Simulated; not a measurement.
# Step by step: formation energy of strained zincblende ZnSe (Imm2) from the elements

We look at the formation energy of ZnSe (Imm2) from the elements. Reaction: Se (P3₁21) + Zn (hcp) → ZnSe (Imm2). A negative value means that the right-hand side lies lower. The value is per atom of the solid.

ZnSe (Imm2), 4 atoms in the cell: zincblende ZnSe stretched along one face diagonal of its cubic cell, which lowers the symmetry to Imm2. It is not a polymorph of its own. The lattice is held at the given values and only the atoms are relaxed. Conventional cell: a = 3.9241 Å, b = 4.0935 Å, c = 5.5495 Å, α = β = γ = 90.00°.

Setting: static, neutral cells (PAW) whose structures rest at the PBE+D3(BJ) level. The program runs with its default PAW set.

Total energies of the cells in eV, at zero smearing width. They compare only within one column; the weights balance every element.

```csv
cell,atoms,weight,PBE+D3(BJ)
ZnSe (Imm2),4,+3/2,-17580.31806
Se (P3₁21),3,−1,-16408.21898
Zn (hcp),2,−3/2,-6638.89362
```

PBE+D3(BJ): 3/2 × (-17580.31806) − (-16408.21898) − 3/2 × (-6638.89362) = -3.918 eV; dividing by 6 atoms gives -0.65 eV/atom.

What follows from the PBE+D3(BJ) value: A formula unit of ZnSe has 2 atoms, so in this strained cell it forms with -0.6529 × 2 = -1.306 eV, or -126.0 kJ/mol at 96.485 kJ/mol per eV.
